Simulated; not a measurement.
Start from Li in the bcc (W type) structure (space group Im-3m, No. 229; a = 3.435 Å; relaxed with 0.1 eV smearing). Axes: x, y, z lie along the cube axes.

All numbers come from PBE (PAW; 420 eV plane waves; no spin-orbit coupling), earlier PAW set.

Perturbation: the cell is compressed by 5.68 % along y with no lateral relaxation; the atoms relax in the strained cell.

Task: Predict the stress tensor and what it implies for the stiffness.

Result: Stress of the strained cell less that of the base (GPa, compression positive):
```
    0.8     0.0     0.0
    0.0     1.0     0.0
    0.0     0.0     0.8
```

Then −Δσ_ii/ε with ε = -0.0568 gives secant stiffness values (nonlinear terms included at this strain): C22 ≈ 17 GPa, C12 ≈ 15 GPa and C23 ≈ 15 GPa.

No phonon test of stability was made.
